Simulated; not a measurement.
```yaml
crystal:
  lattice:
    - [-0.31097, 5.87231, 5.55165]
    - [5.12000, 0.11409, 5.12000]
    - [5.55165, 5.87231, -0.31097]
  atoms:
    - { symbol: Ga, position: [0.00613, 0.07508, 0.00613] }
    - { symbol: Ga, position: [0.06056, 0.02475, 0.44578] }
    - { symbol: Ga, position: [0.02753, 0.45626, 0.02753] }
    - { symbol: Ga, position: [0.04405, 0.45017, 0.48808] }
    - { symbol: Ga, position: [0.44578, 0.02475, 0.06056] }
    - { symbol: Ga, position: [0.43854, 0.05501, 0.43854] }
    - { symbol: Ga, position: [0.48808, 0.45017, 0.04405] }
    - { symbol: Ga, position: [0.47039, 0.51056, 0.47039] }
    - { symbol: N, position: [0.14516, 0.12397, 0.14516] }
    - { symbol: N, position: [0.15458, 0.13486, 0.55047] }
    - { symbol: As, position: [0.12618, 0.65030, 0.12618] }
    - { symbol: As, position: [0.12085, 0.61492, 0.63897] }
    - { symbol: N, position: [0.55047, 0.13486, 0.15458] }
    - { symbol: Bi, position: [0.64374, 0.07808, 0.64374] }
    - { symbol: As, position: [0.63897, 0.61492, 0.12085] }
    - { symbol: Bi, position: [0.63899, 0.60131, 0.63899] }
```

Level of theory: PBE (plane waves to 420 eV, PAW). Spin–orbit coupling is left out; with elements this heavy it can move edges by tenths of an eV. Its k-point mesh 4×4×4, Fermi–Dirac width 0.01 eV.

Q: Give the composition and order of this alloy cell, and its volume, bond lengths and gap.

A: A 16-atom cell of Ga(As,N,Bi) started in the zinc blende structure, site fractions As 0.375, N 0.375, Bi 0.250, short-range order -0.08 among the nearest mixed sites (0 is random, a negative value favours unlike neighbours), space group Cm at the end.
* **volume per atom**: 21.81 Å³
* **As–Ga bonds**: 2.506 Å on average, from 2.393 to 2.634 (12)
* **Ga–N bonds**: 1.981 Å on average, from 1.923 to 2.145 (10)
* **Bi–Ga bonds**: 2.823 Å on average, from 2.712 to 2.944 (8)
* **check of the structure type**: not passed: over a tenth of the atoms count other neighbours than the ideal type within 1.2 times their shortest bond (scaled by covalent radii), so no mixing enthalpy is given
* **PBE gap over the mesh and listed points off it**: closed or nearly so
